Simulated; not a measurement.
HfO2: response to strain

Base system: HfO₂ in the fluorite structure (space group Fm-3m, No. 225; a = 5.0976 Å). Axes: x, y, z lie along the cube axes.

Strains are applied to the cell and any free atomic positions relax; under biaxial strain the out-of-plane vector relaxes too; under stress the whole cell relaxes.

All numbers come from PBE, PAW, 420 eV (scalar-relativistic without spin-orbit coupling).

Notes on the quantities. pressure: mean of the normal stresses, compression positive.

```csv
case,pressure,band gap,shortest interatomic distance,electron mass
base,0.00 GPa,3.75 eV,2.207 Å,"1.2 mₑ along k, 0.74 mₑ across (at X)"
"biaxial strain +0.34 %, plane normal [001], relaxed out of plane",-1.36 GPa,3.70 eV,2.211 Å,"1.2 mₑ along k, 0.75 mₑ across (at X)"
isotropic strain +4.12 %,-23.07 GPa,3.44 eV,2.298 Å,"1.4 mₑ along k, 0.80 mₑ across (at X)"
uniaxial strain ε_zz = +3.12 %,-7.05 GPa,3.46 eV,2.231 Å,"0.42 mₑ along z, 1.2 mₑ across (at Γ)"
"uniaxial stress, 2 GPa tension along x",–,3.72 eV,2.209 Å,"1.2 mₑ along k, 0.74 mₑ across (at X)"
tensor shear ε_yz = −1.15 %,0.07 GPa,3.75 eV,2.195 Å,–
```

Spin-orbit coupling, missing from the scalar runs, can matter with Hf. Masses are band curvatures over ±0.01 Å⁻¹ around the edge. Along k means along the line from Γ to the band edge. Stability under load was not tested beyond the relaxation. This is not the structure that HfO2 has at room temperature and ambient pressure.
